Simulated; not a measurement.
# Rb under a change: Rb interstitial (started 3.03 Å from the nearest host atom)

The reference is a 12-atom supercell of Rb in the bcc (W type) structure (space group Im-3m, No. 229; a = 5.7485 Å) at its relaxed geometry.

Perturbation: a neutral Rb interstitial (started 3.03 Å from the nearest host atom), atoms relaxed at fixed cell, starting from a slightly rattled geometry.

All numbers come from DFT with r2SCAN, PAW potentials and a 500 eV plane-wave cutoff, no SOC. Γ-centred 4×4×3 mesh, Fermi–Dirac width 0.05 eV.

The pressure goes from zero to 0.3 GPa and the largest displacement of a host atom from its site in the perfect cell amounts to 1.81 Å. The final site of the added atom comes out as 10 Rb at 4.11–5.68 Å.

In so small a cell the defect repeats about every 10 Å: this is an ordered array of interstitials in elemental Rb, not a dilute defect. The defect cell is not spin-polarised.
